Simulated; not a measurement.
Take SnO (space group P4/nmm, No. 129; layered, stacked along the Cartesian z axis) as the base.

```yaml
crystal:
  lattice:
    - [3.83709, 0.00000, 0.00000]
    - [0.00000, 3.83709, 0.00000]
    - [0.00000, 0.00000, 4.75881]
  atoms:
    - { symbol: Sn, position: [0.50000, 0.00000, 0.75657] }
    - { symbol: Sn, position: [0.00000, 0.50000, 0.24343] }
    - { symbol: O, position: [0.50000, 0.50000, 0.00000] }
    - { symbol: O, position: [0.00000, 0.00000, 0.00000] }
```

Cartesian axes are those of the cell as printed.

The values are results of PBE-D3(BJ), PAW, 420 eV (without spin-orbit coupling), not measurements.

Base values:

- Band gap = zero
- Pressure = 0.0 GPa

One thing is altered: the cell is stretched by 1.20 % along x with no lateral relaxation; the atoms relax in the strained cell.

Q: Estimate the effect on the band gap, pressure and largest internal atomic displacement.

A: The band gap goes from zero to 0.10 eV; the pressure (mean of the normal stresses, compression positive) goes from zero to -0.7 GPa; the largest internal atomic displacement is 0.011 Å.

No phonon test of stability was made. All final runs are without spin polarisation. The zero or small gap of SnO can change with the level of theory.
